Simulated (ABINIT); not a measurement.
ABINIT run on CdSiP2 (I-42d, 8 atoms in the cell): self-consistent single point.

Method: LDA (PW92), PAW (JTH v2.0 LDA PAW) (plane waves; ABINIT).

```
CELL_PARAMETERS angstrom
     -2.75250     2.75250     5.42432
      2.75250    -2.75250     5.42432
      2.75250     2.75250    -5.42432
ATOMIC_POSITIONS crystal
  Cd 0.75000 0.25000 0.50000
  Cd 0.00000 0.00000 0.00000
  Si 0.25000 0.75000 0.50000
  Si 0.50000 0.50000 0.00000
  P  0.13240 0.12500 0.50740
  P  0.61760 0.62500 0.49260
  P  0.37500 0.86760 0.99260
  P  0.87500 0.38240 0.00740
```

Reference input (self-consistent single point, DFT, PBE, plane waves, PAW (JTH v2.0 PBE PAW)): pseudos = [Cd.GGA_PBE-JTH.xml, Si.GGA_PBE-JTH.xml, P.GGA_PBE-JTH.xml]; ecut = 42 Ry; pawecutdg = 84 Ry; pawxcdev = 0; occopt = 7; tsmear = 0.00499791 Ha; ngkpt = 5 5 5; nshiftk = 1; shiftk = 0 0 0; potentials = JTH v2.0 PBE PAW; nband = 34; kptopt = 1. This run's input differs from it in these lines:

```diff
@@ -1,4 +1,4 @@
-# CdSiP2, JTH v2.0 PBE PAW
+# CdSiP2, JTH v2.0 LDA PAW
 pp_dirpath "./"
-pseudos "Cd.GGA_PBE-JTH.xml, Si.GGA_PBE-JTH.xml, P.GGA_PBE-JTH.xml"
+pseudos "Cd.LDA_PW-JTH.xml, Si.LDA_PW-JTH.xml, P.LDA_PW-JTH.xml"
 acell 12.6167700651 12.6167700651 12.6167700651
```

Its files differ too (potentials: JTH v2.0 PBE PAW → JTH v2.0 LDA PAW).

Output, abridged:

```
--- !BeginCycle
solver: {iscf: 17, nstep: 80, nline: 4, wfoptalg: 10, }
tolerances: {tolvrs: 1.00E-10, }
...

     iter   Etot(hartree)      deltaE(h)  residm     nres2
 ETOT  1  -129.93791565581    -1.299E+02 1.169E-01 2.369E+01
 ETOT  2  -130.27395989784    -3.360E-01 1.032E-02 3.896E+00
 ETOT  3  -130.26431835270     9.642E-03 1.223E-02 1.160E+00
 ETOT  4  -130.26464506563    -3.267E-04 2.398E-02 1.582E-01
 ETOT  5  -130.26558075032    -9.357E-04 1.010E-02 9.889E-03
   [... 18 lines left out ...]
 ETOT 24  -130.26601233939     1.478E-10 3.397E-06 1.374E-09
 ETOT 25  -130.26601233942    -3.314E-11 4.740E-06 2.373E-10
 ETOT 26  -130.26601233943    -1.208E-11 2.502E-06 1.254E-10
 ETOT 27  -130.26601233944    -3.467E-12 5.599E-06 8.744E-11
 At SCF step   27       nres2   =  8.74E-11 < tolvrs=  1.00E-10 =>converged.

 Cartesian components of stress tensor (hartree/bohr^3)
  sigma(1 1)= -1.92044211E-05  sigma(3 2)=  0.00000000E+00
  sigma(2 2)= -1.92044211E-05  sigma(3 1)=  0.00000000E+00
  sigma(3 3)=  8.55558745E-06  sigma(2 1)=  0.00000000E+00

 ----iterations are completed or convergence reached----

 reduced coordinates (array xred) for    8 atoms
       0.750000001654      0.250000000550      0.500000001104
       0.000000001654      0.000000000550      0.000000001104
       0.250000001654      0.750000000550      0.500000001104
       0.500000001654      0.500000000550      0.000000001104
       0.132400000582      0.125000000550      0.507400000033
       0.617600002725      0.625000000550      0.492600002175
   [... lines left out ...]
 Fermi (or HOMO) energy (hartree) =   0.24240   Average Vxc (hartree)=  -0.36307
 Fermi (or HOMO) energy (eV) =   6.59592   Average Vxc (eV)=  -9.87962
   [... lines left out ...]
'-kT*entropy'       : -7.33675158858777E-12
total_energy        : -1.30266013487283E+02
total_energy_eV     : -3.54471849691440E+03
...

-Cartesian components of stress tensor (GPa)         [Pressure=  2.9277E-01 GPa]
- sigma(1 1)= -5.65013480E-01  sigma(3 2)=  0.00000000E+00
- sigma(2 2)= -5.65013480E-01  sigma(3 1)=  0.00000000E+00
- sigma(3 3)=  2.51714031E-01  sigma(2 1)=  0.00000000E+00

 Calculation completed.
```

The run converged in 27 iterations. Against the reference run the pressure goes from 5.39 to 0.29 GPa, the largest force goes from 2.508 to 2.180 eV/Å and the gap on the mesh goes from 1.208 to 1.100 eV.

The starting cell was generated: these elements placed on a structure prototype, without a prior relaxation; it need not be a known phase or ordering of this composition. Its lattice was rescaled by a random factor within 2.5 % of one. Forces in this geometry exceed 1 eV/Å.

Cost on one core of a shared machine: roughly 4 min.
